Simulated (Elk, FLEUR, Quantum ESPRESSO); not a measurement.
**Gd2SeO2 (P-3m1, 5 atoms in the cell) computed with different codes at matched settings**

Self-consistent single point.

```yaml
crystal:
  lattice:
    - [3.89285, 0.00000, 0.00000]
    - [-1.94643, 3.37131, 0.00000]
    - [0.00000, 0.00000, 6.87893]
  atoms:
    - { symbol: Gd, position: [0.66667, 0.33333, 0.71054], spin: 7.0 }
    - { symbol: Gd, position: [0.33333, 0.66667, 0.28946], spin: 7.0 }
    - { symbol: Se, position: [0.00000, 0.00000, 0.00000] }
    - { symbol: O, position: [0.66667, 0.33333, 0.37470] }
    - { symbol: O, position: [0.33333, 0.66667, 0.62530] }
```
(The spins are starting values, not results.)

All programs got the same cell, k-point mesh and kind of occupations, and the same starting moments (in Quantum ESPRESSO's words: occupations = smearing; smearing = fd; degauss = 0.000734986 Ry; nspin = 2; K_POINTS = automatic 6 6 3 0 0 0); potentials, basis and cutoffs are each program's usual ones.

```
code                                                                                        model  largest force (eV/Å)  gap on the mesh (eV)  size of the net moment (μB/atom)           cutoff
----------------  -------------------------------------------------------------------------------  --------------------  --------------------  --------------------------------  ---------------
Quantum ESPRESSO                             PBEsol, SSSP 1.1.2 efficiency (PBE) pseudopotentials                 0.545                     –                              2.00            55 Ry
FLEUR                             PBEsol, all-electron FLAPW (FLEUR), scalar-relativistic valence                 0.256                 1.322                              2.80  Kmax 4.1 1/bohr
Elk               PBEsol, all-electron FP-LAPW, Elk's shipped species files, default APW+lo basis                     –                 1.191                              2.80          default
```

Size of the force on each atom (eV/Å): Sizes of forces hide their directions.

```tsv
code	Gd1	Gd2	Se3	O4	O5
Quantum ESPRESSO	0.545	0.545	0.000	0.263	0.263
FLEUR	0.256	0.256	0.000	0.001	0.001
```

A dash marks a value that a program does not give, or that is left out as unsure.

Quantum ESPRESSO's run ended in another electronic state: about 5 μB on each Gd, where FLEUR and Elk find about 7 μB, as expected of the half-filled 4f shell of Gd³⁺. All three runs are ferromagnetic. Quantum ESPRESSO's moment and forces belong to that wrong state and say nothing about how well the programs agree.

No gap is tabulated for Quantum ESPRESSO: it is not read from that output, or partly filled or unconverged empty levels leave it unsure.

Gaps are read on the mesh.

FLEUR and Elk, which reach the same net moment, differ by 0.131 eV in the gap on the mesh.

The starting cell comes from a database of computed structures (which also holds hypothetical and non-ambient phases and stackings), without a prior relaxation at this level. On Quantum ESPRESSO's run: Spin-orbit coupling is off. The magnetic order is the one reached from the typed start; others were not searched systematically. With U or open f shells several self-consistent states can exist. The f electrons are in the valence without U or exact exchange, which can misplace them near the Fermi level. Spin-orbit terms, which matter for f shells, are left out.

Why do the programs differ, and what cannot be compared?

Quantum ESPRESSO's moment differs because its run converged on another state of the f shell, so its forces cannot be compared with FLEUR's. The smaller difference between FLEUR and Elk can come from what each basis and cutoff leave unconverged. The valence holds different numbers of electrons (Quantum ESPRESSO 54, FLEUR 64). The zero of total energies and Fermi levels follows the potentials and each program's conventions, so they are not compared here. FLEUR and Elk treat all electrons, but the usual bases taken here (sphere radii, linearisation, local orbitals, empty states) were not tested for convergence, so the values are no reference for the others. Site moments depend on each program's spheres or projections; the total moment of the cell does not.

Left out of this page: unnamed code (with a known weakness of the program).
